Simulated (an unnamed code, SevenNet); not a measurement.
# How the bulk modulus of rock-salt LaN moves with the method

No measured value is used here.

```json
[
 {"level (code)": "SevenNet-l3i5", "value (GPa)": "127", "cell (Å³/atom)": "18.69"},
 {"level (code)": "LDA (unnamed code)", "value (GPa)": "136", "cell (Å³/atom)": "17.75"},
 {"level (code)": "PBE (unnamed code)", "value (GPa)": "121", "cell (Å³/atom)": "18.73"},
 {"level (code)": "r²SCAN (unnamed code)", "value (GPa)": "…", "cell (Å³/atom)": "18.66"},
 {"level (code)": "HSE06 (unnamed code)", "value (GPa)": "135", "cell (Å³/atom)": "18.48"}
]
```

**Question.** Complete the blanks.

**Answer.** 
- r²SCAN (unnamed code), value (GPa): 131

Each level is taken at its own relaxed cell. Cutoffs and k meshes differ between the levels. The unnamed code's density-functional and Hartree–Fock values are scalar-relativistic unless marked +SOC, with PAW data made under PBE.

Machine-learned potentials (SevenNet-l3i5) are trained on DFT data: a solid inside that data is no test of them.
